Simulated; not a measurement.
Band offset of InP/AlAs (11-20) on AlAs by the potential line-up, from a (11-20) superlattice of 6 layers of InP and 4 of AlAs (both in the wurtzite type), in-plane lattice that of AlAs; the cell holds In12P12Al8As8 (InP and AlAs held in this type, which need not be the stable form). Offsets are the edge of AlAs less that of InP.

Levels used, each named beside its values: PBE (plane waves to 420 eV, PAW); HSE06 (plane waves to 420 eV, PAW). Geometries and values that name no level are of the first. Spin–orbit coupling is left out; PBE gaps are too small against experiment. Its k-point mesh 4×4×1, Fermi–Dirac width 0.01 eV. HSE06 ran on meshes of its own (3×3×5); its edges and gaps are taken over the mesh and over extra points off it, mostly where PBE has its edges.

```json
[
 {"quantity (eV)": "valence edge over the bulk's mean potential (HSE06)", "InP": "3.358", "AlAs": "0.722"},
 {"quantity (eV)": "conduction edge over the same (HSE06)", "InP": "4.785", "AlAs": "3.089"}
]
```

In the superlattice the mean electrostatic potential energy in AlAs lies +2.373 eV against that in InP (PBE).

Question: Work out the offsets and the type of alignment.

Answer: Valence: 0.722 − (3.358) + (+2.373) = -0.26 eV. Conduction: 3.089 − (4.785) + (+2.373) = +0.68 eV. The junction is type I (straddling).
